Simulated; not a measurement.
Start from MoSi2 (space group I4/mmm, No. 139; a = 3.217 Å, c = 7.875 Å; relaxed with 0.1 eV smearing). Axes: x, y, z lie along a, b, c of the conventional cell.

Level of theory: PBE, PAW, 420 eV (without spin-orbit coupling), earlier PAW set.

Now apply this change: uniaxial strain ε_yy = −1.24 %, all other strain components held at zero, atoms relaxed at fixed cell.

Task: Predict the stress tensor and what it implies for the stiffness.

Result: Stress of the strained cell less that of the base (GPa, compression positive):
```
    1.5     0.0     0.0
    0.0     5.0     0.0
    0.0     0.0     1.2
```

Then −Δσ_ii/ε with ε = -0.0124 gives secant stiffness values (nonlinear terms included at this strain): C22 ≈ 404 GPa, C12 ≈ 118 GPa and C23 ≈ 93 GPa.

Stability against distortions was not tested. All final runs are without spin polarisation.
